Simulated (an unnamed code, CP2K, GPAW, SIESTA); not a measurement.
# One structure in several programs: a sheet of PtS2 (3 atoms in the cell)

Band-structure calculation.

```
CELL_PARAMETERS angstrom
      3.35403     0.00000     0.00000
     -1.67701     2.90467     0.00000
      0.00000     0.00000    16.79262
ATOMIC_POSITIONS crystal
  Pt 0.00000 0.00000 0.50000
  S  0.33333 0.66667 0.58315
  S  0.66667 0.33333 0.41685
```

Shared settings, as the unnamed code writes them: kpoints.mp_grid.grid = 11 11 1; scf.occupations.method = fermi_dirac; scf.occupations.width = 0.1 eV. Potentials and cutoffs stand in the table.

```json
[
 {"code": "CP2K", "model": "PBE, GPW, DZVP-MOLOPT-SR-GTH basis, GTH-PBE potentials (GTH_POTENTIALS)", "gap along the path (eV)": "1.41", "smallest direct gap (eV)": "1.73", "cutoff": "grid 500 Ry"},
 {"code": "unnamed code", "model": "PBE, PAW files", "gap along the path (eV)": "1.35", "smallest direct gap (eV)": "1.66", "cutoff": "420 eV"},
 {"code": "GPAW", "model": "PBE, GPAW PAW datasets PBE (gpaw-data 1.0.1)", "gap along the path (eV)": "1.30", "smallest direct gap (eV)": "1.59", "cutoff": "600 eV"},
 {"code": "SIESTA", "model": "GGA PBE, numerical atomic orbitals DZP, PseudoDojo PBE standard norm-conserving potentials (rewritten from UPF to PSML)", "gap along the path (eV)": "1.26", "smallest direct gap (eV)": "1.63", "cutoff": "grid 300 Ry"}
]
```

On the unnamed code's run: spin-orbit coupling is off.

The spread over the programs that give each value: gap along the path within 0.15 eV; smallest direct gap within 0.14 eV.

CP2K and SIESTA use small atom-centred bases, whose incompleteness enters pressures, forces and empty levels differently from a plane-wave cutoff.

The starting cell was generated: these elements placed on a structure prototype, without a prior relaxation; it need not be a known phase or ordering of this composition. Its lattice was rescaled in the plane by a random factor within 2.5 % of one.

Left out of this page: Quantum ESPRESSO, Elk and FLEUR (not drawn, or without a comparable value).

Keys are those of the unnamed code.
